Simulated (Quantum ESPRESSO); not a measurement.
## Short convergence ladders for Cu (Fm-3m, 1 atom in the cell)

```yaml
crystal:
  lattice:
    - [-1.81042, 0.00000, 1.81042]
    - [0.00000, 1.81042, 1.81042]
    - [-1.81042, 1.81042, 0.00000]
  atoms:
    - { symbol: Cu, position: [0.00000, 0.00000, 0.00000] }
```

Base method: PBE, SSSP 1.1.2 precision (PBE) pseudopotentials (plane waves; Quantum ESPRESSO).

Base settings: ecutwfc = 75 Ry; occupations = smearing; smearing = gauss; degauss = 0.0073499 Ry; potentials = {Cu: Cu_ONCV_PBE-1.0.oncvpsp.upf}; K_POINTS = automatic 16 16 16 0 0 0; conv_thr = 1e-09 Ry; mixing_beta = 0.7.

The count of work is k-points × plane waves × bands × iterations; it is no time. Core times come from one kind of shared machine, to one figure; runs under 30 s give none.

**The k-point mesh at a smearing width of 0.05 eV**

In this ladder: degauss = 0.0036749 Ry.

The second cell is the first with its lattice scaled by 0.98.

The pressures hold Pulay stress from the finite cutoff of 75 Ry, large enough to turn their sign: read their changes along the ladder, not their absolute values.

Only quantities that move along the ladder and can be compared are tabulated.

```csv
K_POINTS,free energy less the last step's (meV/atom),energy of the compressed cell less the first (meV/atom),pressure (GPa),count of work / last
automatic 6 6 6 0 0 0,64.53,32.94,-0.52,0.021
automatic 7 7 7 0 0 0,-39.74,27.01,-1.66,0.026
automatic 8 8 8 0 0 0,32.12,31.77,-0.66,0.038
automatic 10 10 10 0 0 0,14.88,28.77,-1.24,0.062
automatic 12 12 12 0 0 0,4.15,27.09,-1.65,0.095
automatic 17 17 17 0 0 0,1.87,26.95,-1.73,0.22
automatic 25 25 25 0 0 0,1.81,27.65,-1.56,0.60
automatic 30 30 30 0 0 0,0.00,27.70,-1.56,1.0
```

Coarsest K_POINTS that holds the free energy within 5 meV/atom of the last step, with all finer ones: automatic 12 12 12 0 0 0, at 0.095 of the last step's count of work; the step before is off by 15 meV/atom.

Coarsest K_POINTS that holds the energy of the compressed cell less the first within 0.2 meV/atom of the last step, with all finer ones: automatic 25 25 25 0 0 0; the step before is off by 0.76 meV/atom.

Coarsest K_POINTS that holds the pressure within 0.2 GPa of the last step, with all finer ones: automatic 12 12 12 0 0 0, at 0.095 of the last step's count of work; the step before is off by 0.32 GPa.

**The width of Methfessel-Paxton smearing**

In this ladder: smearing = mp; K_POINTS = automatic 26 26 26 0 0 0.

Narrow widths need finer meshes than wide ones, so the last steps can hold mesh noise.

Only quantities that move along the ladder and can be compared are tabulated; pressure and forces are left out, as mesh noise rules them at narrow widths.

```csv
degauss,free energy less the last step's (meV/atom),core time / last (rough)
0.036749 Ry,0.81,0.9
0.02205 Ry,0.39,0.6
0.0147 Ry,0.04,0.6
0.0073499 Ry,0.00,1
```

Widest degauss that holds the free energy within 0.5 meV/atom of the last step, with all finer ones: 0.02205 Ry; the step before is off by 0.81 meV/atom.

On the base run: the starting cell has typed, rounded lattice constants, without a prior relaxation at this level. Its lattice was rescaled by up to half a per cent. Spin polarisation is off.

Left out of this page: 2 runs of the series outside the window shown, repeating another row's setting, or not comparable; 1 run of the series unsound by tests on forces, stress, charge or solver warnings.
